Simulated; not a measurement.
The starting structures come from a database of crystals and need not be the phases stable at ambient conditions.

 Where the default PAW files enter, the runs use the earlier of the program's two default sets.

Consider the following.

```
SnO2
1.0
    5.17526     0.00000     0.00000
    0.00000     7.31892     0.00000
    0.00000     3.65946     3.65946
Sn O
4 8
Direct
  0.50000   0.00000   0.50000
  0.00000   0.50000   0.00000
  0.50000   0.50000   0.50000
  0.00000   0.00000   0.00000
  0.16110   0.66110   0.50000
  0.83890   0.33890   0.50000
  0.66110   0.83890   0.00000
  0.33890   0.16110   0.00000
  0.83890   0.16110   0.17780
  0.16110   0.83890   0.82220
  0.33890   0.33890   0.32220
  0.66110   0.66110   0.67780
```

Space group of this cell: Pa-3. The cell is taken as given; by r2SCAN its mean pressure is -9.1 GPa.

Calculation: r2SCAN (plane waves, PAW).

The current runs along the normal of the first two printed vectors; no spin-orbit coupling. Scaled by the factor s: both lengths across the current (ions clamped). The meshes follow the cell: 6×6×8 and 6×4 across at s = 0.98, 8×8×8 and 6×4 across at s = 1.00, 6×6×8 and 6×4 across at s = 1.02.

```tsv
s	mean pressure (GPa)	slowest mid-gap decay constant κ (1/Å)
0.98	-0.7	0.151
1.00	-9.1	0.115
1.02	-15.8	?
```

Q: Take the slope of the slowest mid-gap decay constant κ against ln s from the two given rows, extrapolate to s = 1.02, and say what the run there gives.

A: Slope = (0.151 − 0.115) / ln 0.98 = -1.78 1/Å. The line gives 0.115 + (-1.78) × ln 1.02 = 0.080 1/Å. The run gives 0.078 1/Å, 0.002 1/Å under the line, 5 % of the predicted step.
